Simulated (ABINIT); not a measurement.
ABINIT run on LaCu2 (P6mm, 3 atoms in the cell): self-consistent single point.

Computed with PBEsol, PAW (JTH v2.0 PBE PAW, files made for PBE) (plane waves; ABINIT).

```yaml
crystal:
  lattice:
    - [4.31319, 0.00000, 0.00000]
    - [-2.15659, 3.73533, 0.00000]
    - [0.00000, 0.00000, 3.86251]
  atoms:
    - { symbol: La, position: [0.00000, 0.00000, 0.01294] }
    - { symbol: Cu, position: [0.33333, 0.66667, 0.50000] }
    - { symbol: Cu, position: [0.66667, 0.33333, 0.50000] }
```

Reference input (self-consistent single point, DFT, PBEsol, plane waves, PAW (JTH v2.0 PBE PAW, files made for PBE)): pseudos = [La.GGA_PBE-JTH.xml, Cu.GGA_PBE-JTH.xml]; ecut = 30 Ha; pawecutdg = 60 Ha; pawxcdev = 0; ixc = -116133; occopt = 3; tsmear = 0.1 eV; ngkpt = 4 4 4; nshiftk = 1; shiftk = 0 0 0; potentials = JTH v2.0 PBE PAW; nband = 33. This run's input differs from it in these lines:

```diff
@@ -28,3 +28,3 @@
 nstep 60
-tolvrs 1.0e-12
+toldfe 3.7e-14
 prtwf 0
```

Output (repeated stretches shortened):

```
--- !BeginCycle
solver: {iscf: 17, nstep: 60, nline: 4, wfoptalg: 10, }
tolerances: {toldfe: 3.70E-14, }
...

     iter   Etot(hartree)      deltaE(h)  residm     nres2
 ETOT  1  -424.36373593511    -4.244E+02 3.739E+00 6.392E+02
 ETOT  2  -430.93126951101    -6.568E+00 1.409E+00 8.437E+02
 ETOT  3  -428.22713062190     2.704E+00 3.121E-01 1.636E+02
 ETOT  4  -427.99680975038     2.303E-01 1.920E-01 6.685E+01
 ETOT  5  -427.85925031178     1.376E-01 3.476E-02 3.231E+01
   [... 51 lines left out ...]
 ETOT 57  -427.74759316256    -5.684E-14 5.600E-06 2.276E-23
 ETOT 58  -427.74759316256    -2.274E-13 1.663E-06 1.238E-24
 ETOT 59  -427.74759316256     1.705E-13 4.076E-06 6.615E-24
 ETOT 60  -427.74759316256    -1.705E-13 2.535E-06 1.503E-24

 Cartesian components of stress tensor (hartree/bohr^3)
  sigma(1 1)=  1.02941354E-04  sigma(3 2)=  0.00000000E+00
  sigma(2 2)=  1.02941353E-04  sigma(3 1)=  0.00000000E+00
  sigma(3 3)=  6.38847114E-05  sigma(2 1)=  1.02138809E-13
 scprqt:  WARNING -
  nstep=   60 was not enough SCF cycles to converge;
  maximum energy difference=  1.705E-13 exceeds toldfe=  3.700E-14

 ----iterations are completed or convergence reached----

 reduced coordinates (array xred) for    3 atoms
       0.000000000000      0.000000000000      0.012945000007
       0.333333333333      0.666666666667      0.500000000000
   [... lines left out ...]
 Fermi (or HOMO) energy (hartree) =   0.18647   Average Vxc (hartree)=  -0.39671
 Fermi (or HOMO) energy (eV) =   5.07423   Average Vxc (eV)= -10.79516
   [... lines left out ...]
-107.46183 -107.45167  -64.99420  -64.98859  -64.98859  -64.98415  -64.93703  -64.93703
   [... lines left out ...]
   7.40146
 prteigrs : prtvol=0 or 1, do not print more k-points.

--- !EnergyTerms
kinetic             :  3.17202426106311E+01
hartree             :  1.28815850481537E+02
xc                  : -1.58489095584373E+01
Ewald energy        : -2.20384349694510E+02
psp_core            :  1.60988843358570E+01
local_psp           : -3.05043333714127E+02
   [... lines left out ...]
internal            : -4.27745091497590E+02
'-kT*entropy'       : -2.50166497515445E-03
total_energy        : -4.27747593162565E+02
total_energy_eV     : -1.16396039527377E+04
...

-Cartesian components of stress tensor (GPa)         [Pressure= -2.6456E+00 GPa]
- sigma(1 1)=  3.02863869E+00  sigma(3 2)=  0.00000000E+00
- sigma(2 2)=  3.02863865E+00  sigma(3 1)=  0.00000000E+00
- sigma(3 3)=  1.87955278E+00  sigma(2 1)=  3.00502700E-09

 Calculation completed.
```

The run stopped at its limit of 60 iterations without meeting toldfe, although the energy and density had long settled. The threshold is below the rounding noise of so large a total energy, so more iterations would not help; a looser toldfe would. 

The starting cell comes from a database of computed structures (which also holds hypothetical and non-ambient phases and stackings), without a prior relaxation at this level. Its lattice was rescaled by up to half a per cent. One atom was moved a little off its site on purpose. The potentials were made for another functional than the one used.

Cost on one core of a shared machine: roughly 6 min.
